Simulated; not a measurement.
Results of PBE+SOC (PAW) for LaBr3 (P6₃/m, No. 176).

Run with plane-wave cutoff 520 eV, PAW data made under PBE.

Computed at the level's own relaxed cell.

**Question.** Give the computed volume per atom, lattice constant a and lattice parameter c.

**Answer.** 
volume per atom: 32.34 Å³/atom
lattice constant a: 8.146 Å
lattice parameter c: 4.503 Å

Note: the bulk modulus comes from volumes at which shape and atoms were relaxed.

The computed numbers hold no vibrational or temperature effects.

It cost around 2.5 core-hours (rough) of CPU time.

The program is a first-principles code.
